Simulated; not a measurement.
## Pressure series in LiOsO3

Base system: LiOsO₃ (space group R3c, No. 161; a = 5.030 Å, c = 13.219 Å (hexagonal axes); a cell from a computed database, its experimental status unchecked).

Cell and atoms are relaxed at each pressure.

The values are results of PBEsol (plane waves to 420 eV, PAW, no spin-orbit coupling), not measurements.

```json
[
 {"variant": "base", "volume per atom": "9.65 Å³", "c/a ratio": "2.628"},
 {"variant": "pressure −2 GPa", "volume per atom": "9.77 Å³", "c/a ratio": "2.625"},
 {"variant": "pressure −1 GPa", "volume per atom": "9.71 Å³", "c/a ratio": "2.626"},
 {"variant": "pressure 0.3 GPa", "volume per atom": "9.64 Å³", "c/a ratio": "2.628"},
 {"variant": "pressure 0.7 GPa", "volume per atom": "9.61 Å³", "c/a ratio": "2.629"},
 {"variant": "pressure 1.5 GPa", "volume per atom": "9.57 Å³", "c/a ratio": "2.631"},
 {"variant": "pressure 3 GPa", "volume per atom": "9.49 Å³", "c/a ratio": "2.634"},
 {"variant": "pressure 5 GPa", "volume per atom": "9.39 Å³", "c/a ratio": "2.638"},
 {"variant": "pressure 7.5 GPa", "volume per atom": "9.27 Å³", "c/a ratio": "2.644"},
 {"variant": "pressure 10 GPa", "volume per atom": "9.15 Å³", "c/a ratio": "2.650"}
]
```

Load acts through the strain it causes; cell and atoms are relaxed under it. Relaxations started from symmetric cells, and stability against distortions was not tested. No other phases were tried; the real material may already have changed phase under such loads. Seeded moments were not kept for the base. No Hubbard U is applied, and correlation can decide whether such a compound is a metal. The final runs are not spin-polarised.

The program is an electronic-structure code.
